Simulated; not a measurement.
Relaxation of the outer planes of the (203) surface of tetragonal indium in its 1x1 cell, outermost plane spacing 0.59 Å in the ideal cut.

All values below come from PBE (plane waves to 420 eV, PAW).

Slab: 18 atoms, 10.0 Å thick at the start (thin: even the middle planes shift strongly, so the relaxed spacings are this slab's own and not those of a thick crystal's surface); k 11x3x1, smearing 0.1 eV, dipole-corrected; all atoms relaxed; symmetry of the start imposed; no spin, no spin-orbit, no U.

| plane | atoms | bulk spacing to the next (Å) | relaxed spacing (Å) | change (%) | rumpling (Å) |
|---|---|---|---|---|---|
| 1 | In | 0.586 | ___ | ___ | 0.00 |
| 2 | In | 0.586 | 0.438 | -25.3 | 0.00 |

Problem. Fill in the missing entries.

Solution. 
- 1, relaxed spacing (Å): 0.493
- 1, change (%): -15.9
